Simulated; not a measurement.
The reference is BAs in the zinc blende structure (space group F-43m, No. 216; a = 4.809 Å). Axes: x, y, z lie along the cube axes.

Computed with PBE/PAW, spin-orbit coupling left out.

Modification: tensile biaxial strain of 1.00 % in the plane normal to [001], as in epitaxy on a mismatched substrate; the out-of-plane cell vector and the atoms relax.

Q: How does this affect the in-plane stress?

A: The mean in-plane stress (compression positive) is -2.9 GPa.

Q: Predict the new out-of-plane strain.

A: The out-of-plane strain comes out as -0.47 %.

No phonon test of stability was made.
